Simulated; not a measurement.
# Tl, element substitutions

Take Tl in the hcp (Mg type) structure (space group P6_3/mmc, No. 194; a = 3.459 Å, c = 5.523 Å) as the base.

Each row replaces one element on all its sites; cell and atoms are relaxed.

Level of theory: PBEsol (PAW; 420 eV plane waves; no spin-orbit coupling), earlier PAW set.

```csv
case,lattice parameter a,c/a ratio
base,6.536 bohr,1.597
Tl → Sc,?,1.552
Tl → Fe,4.590 bohr,?
Tl → Y,?,1.552
```

Question: Some entries are withheld; estimate them.

Answer: 
- Tl → Sc, lattice parameter a: 6.193 bohr
- Tl → Fe, c/a ratio: 1.582
- Tl → Y, lattice parameter a: 6.803 bohr

Stability against distortions was not tested. For Fe in this form, whether it has been made was not checked. Seeded moments were not kept for Tl → Fe. All final runs are without spin polarisation. This is not the structure that Fe has at room temperature and ambient pressure.
